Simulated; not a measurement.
## Effect of K on a Na site, symmetric start on NaF

Consider a 16-atom supercell of NaF in the rock salt structure (space group Fm-3m, No. 225; a = 4.595 Å) at its relaxed geometry.

Now apply this change: a neutral K on a Na site, symmetric start, atoms relaxed at fixed cell.

Calculations: plane-wave PAW DFT at the r2SCAN level (unnamed code 500 eV), no SOC. k-mesh 5×5×5 (Γ-centred); smearing 0.01 eV (Fermi–Dirac).

```tsv
quantity	base	changed	shift
pressure	0.0 GPa	4.3 GPa	+4.3 GPa
energy gained by relaxation	–	0.46 eV	–
largest displacement of a host atom from its site in the perfect cell	–	0.12 Å	–
```

Cost of the whole job for the changed cell (relaxation, final SCF and bands): around 4 core-minutes (rough).

In so small a cell the defect repeats every few ångströms: this is an ordered compound, not a dilute defect. The defect started on the symmetric site and kept its symmetry, so it may sit on a saddle. The defect cell was run spin-polarised and ends with 0.0 μB, as expected where closed-shell K⁺ replaces Na⁺.
